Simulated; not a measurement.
Adsorption energy and surface dipole of Cl on the 1x1 (10-10) surface of wurtzite ZnO (cut with top plane O + Zn), one in a 2x1 cell, started at the site 'hollow O-O-Zn-Zn-Zn', worked from the runs' numbers; total energies count from the potentials' own zero.

Host crystal: wurtzite ZnO, with a band gap (PBE, scalar-relativistic without spin-orbit coupling).

Method: r2SCAN, at the PBE geometry (plane waves to 500 eV, PAW).

Model: 33-atom slab, 9.4 Å thick at the start under the adsorbate (thin: gaps and levels are the slab's own), 3x4x1 mesh, Fermi-Dirac 0.01 eV, dipole correction, single point; on the structure that PBE left under its start's symmetry; spin-polarised, ending with about 0.8 μB a cell, a value that depends on the mesh; orders that need a larger cell were not tried, no spin-orbit, no U, no dispersion correction. The slab shows no gap over 0.04 eV on its mesh. The program's check for a lower electronic state was not made. At the end it is bonded to 2 Zn. In PBE it is, or lies within 0.03 eV of, the lowest of the starts that converged; the order may differ at this level.

```json
[
 {"quantity": "slab with the adsorbate", "value": "-63398.007 eV"},
 {"quantity": "clean slab, same cell and mesh", "value": "-62314.010 eV"},
 {"quantity": "reference, ½ Cl2(g)", "value": "-1083.517 eV"},
 {"quantity": "area of the cell", "value": "34.72 Å²"},
 {"quantity": "change of the step from the bottom to the top vacuum level", "value": "1.415 eV"}
]
```

Question: What is the adsorption energy against this reference?

Answer: E(slab + adsorbate) − E(slab) − E(reference) = -0.48 eV, so in this state the adsorbate is more stable than in the reference, at a coverage of 2.88 a nm².

Question: What dipole does adsorption add to the slab along the outward normal (Helmholtz relation, ε₀ = 0.005526 e/(V·Å))?

Answer: p = −ε₀·A·ΔV = -0.271 e·Å = -1.30 D; its negative end points to the vacuum, which raises the vacuum level.
